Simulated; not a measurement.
Defect: interstitial H in theta Al2O3, charge state +1. Calculation: PBE, PAW (plane waves to 420 eV).

120-site cell at the relaxed PBE lattice, the Γ point alone, smearing 0.01 eV, spin-restricted, no finite-size correction. Static, classical nuclei. The host's phase is taken as given; its stability against other phases was not computed. The charge state is imposed; whether it is stable for some Fermi level was not computed. Sites that were not tried may lie lower.

Barriers: single points on a 2×2×2 k-point mesh shifted by half a step at the bands' geometries.

The step: several atoms move together, H the farthest; the atom moves 2.52 Å along (0.00, 0.00, 0.45) of the unit cell; the moving atom starts with neighbours O at 1.11, O at 1.32 Å and ends with O at 1.05, O at 1.54 Å.

Q: What is the computed migration barrier of this step (PBE, PAW)?

A: 1.62 eV forward and 1.43 eV backward. At the saddle the moving atom has neighbours Al at 1.93, Al at 2.04; O at 0.98, O at 1.99, O at 2.10 Å. The check of the saddle point's order was inconclusive.
